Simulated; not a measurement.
## How the equilibrium volume per atom of GaP (model structure, a slightly distorted rock salt, within 0.1 Å of R-3m, No. 166, 4 atoms in the cell that was run) moves with the method

No measured value is used here.

```csv
level (code),value (Å³/atom)
PBE,?
PBEsol,16.47
PBE-D3(BJ),16.49
```

**Question.** Some entries are withheld; supply them.

**Answer.** 
- PBE, value (Å³/atom): 17.16

The program's density-functional and Hartree–Fock values are scalar-relativistic unless marked +SOC, with PAW data made under PBE.

A model structure was made by putting elements into a prototype or built by hand; it is no filed structure, need not be a known phase, and can be a saddle point held by its symmetry.
